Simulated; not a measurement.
**H on the 1x1 (0001) surface of Ti3Al (cut with top plane Al + 3 Ti), one in a 1x1 cell, started at the site 'hollow Al-Ti-Ti over Ti at depth 2.3 Å'**

Host crystal: Ti3Al, a metal or without a clear band gap (PBE).

Computed with PBE (plane waves to 420 eV, PAW).

Set-up: 17 atoms, 7.1 Å thick at the start under the adsorbate (thin: gaps and levels are the slab's own); mesh 6x6x1; 0.1 eV smearing; dipole correction on; 8 atoms held, the rest relaxed; start symmetry kept, larger cells not searched; no spin, no spin-orbit, no U, no dispersion correction. At the end it is bonded to 3 Ti. In PBE it is, or lies within 0.03 eV of, the lowest of the starts that converged.

```json
{
 "adsorption energy against ½ H2(g)": "-1.20 eV",
 "work_function_of_the_top_face": "4.33 eV",
 "change_of_the_work_function": "0.028 eV",
 "change_of_the_step_from_the_bottom_to_the_top_vacuum_level_against_the_clean_slab": "0.032 eV",
 "energy_released_by_relaxation": "0.56 eV",
 "height of the binding atom over the mean of the host atoms within 0.3 Å of the top one": "1.057 Å",
 "nearest_host_atoms_of_the_binding_atom": "Ti at 2.01 Å, Ti at 2.01 Å, Ti at 2.01 Å",
 "largest_move_of_a_host_atom": "0.04 Å",
 "caution": "the clean host was not checked against rearrangement in a larger or rattled cell",
 "note": "in the relaxation the adsorbate left its starting site by 1.6 Å",
 "cost": "about 8 core-minutes (a rough figure)"
}
```

A negative adsorption energy means that the adsorbate is more stable on the surface than in its reference.
